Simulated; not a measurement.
Functionals compared on Br on the 1x1 (0001) surface of hexagonal WC (cut with top plane W), one in a 2x2 cell, started at the site 'bridge W-W (span 2.9 Å)', in the program (plane waves, PAW). The structure was relaxed with PBE; the other rows are single points on it, each with its references at the same level. Cutoff 420 eV (500 eV for r2SCAN).

Model: 29-atom slab, 8.4 Å thick at the start under the adsorbate (thin: gaps and levels are the slab's own), 6x6x1 mesh, Fermi-Dirac 0.1 eV, dipole correction, 12 atoms held, the rest relaxed; held to the start's symmetry, so lower structures may exist; no spin, no spin-orbit, no U, no dispersion correction. At the end it is bonded to 3 W. In PBE it is, or lies within 0.03 eV of, the lowest of the starts that converged. These notes are the PBE run's. Adsorption energies are against ½ Br2(g). A negative adsorption energy means that the adsorbate is more stable on the surface than in its reference.

```json
[
 {"functional": "PBE", "adsorption energy (eV)": "-2.57", "work function of the top face (eV)": "3.76", "change of the work function (eV)": "-1.13", "rough cost of the single point": "–"},
 {"functional": "RPBE", "adsorption energy (eV)": "-2.27", "work function of the top face (eV)": "3.65", "change of the work function (eV)": "-1.12", "rough cost of the single point": "roughly 2.7 core-minutes"},
 {"functional": "r2SCAN", "adsorption energy (eV)": "(withheld)", "work function of the top face (eV)": "(withheld)", "change of the work function (eV)": "(withheld)", "rough cost of the single point": "around 5 core-minutes (rough)"}
]
```

### Question
Some entries are withheld; supply them.

### Answer

- r2SCAN, adsorption energy (eV): -2.90
- r2SCAN, work function of the top face (eV): 3.82
- r2SCAN, change of the work function (eV): -1.25

The program is an electronic-structure code.
